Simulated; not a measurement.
Band offsets of BaHfO3 less SrHfO3 at a (001) junction, both in the cubic perovskite type (SrHfO3 held in this type, which need not be the stable form; untilted and non-polar, as the cell's symmetry holds it, where a distortion can lie lower) on the lattice of BaHfO3, plain interfaces, from a 4/4 superlattice relaxed at PBE. Every level ran on that geometry; hybrids on coarser meshes.

Values marked by level come from PBE (plane waves to 420 eV, PAW); HSE06 (plane waves to 420 eV, PAW). Geometries and values that name no level are of the first. Scalar-relativistic, without spin–orbit coupling; PBE gaps are too small against experiment. Its k-point mesh 6×6×1, Fermi–Dirac width 0.01 eV. HSE06 ran on meshes of its own (5×5×5, 4×4×1); its edges and gaps are taken over the mesh and over extra points off it, mostly where PBE has its edges.

```json
[
 {"level": "PBE", "valence offset (eV)": "-0.15", "conduction offset (eV)": "–", "alignment": "–"},
 {"level": "HSE06 edges, PBE line-up", "valence offset (eV)": "___", "conduction offset (eV)": "___", "alignment": "___"},
 {"level": "HSE06", "valence offset (eV)": "___", "conduction offset (eV)": "___", "alignment": "–"}
]
```

**Question.** Some entries are withheld; supply them.

**Answer.** 
- HSE06 edges, PBE line-up, valence offset (eV): -0.16
- HSE06 edges, PBE line-up, conduction offset (eV): -0.22
- HSE06 edges, PBE line-up, alignment: type II
- HSE06, valence offset (eV): -0.18
- HSE06, conduction offset (eV): -0.24

Against the last row, PBE's valence offset differs by +0.03 eV (PBE less that row).
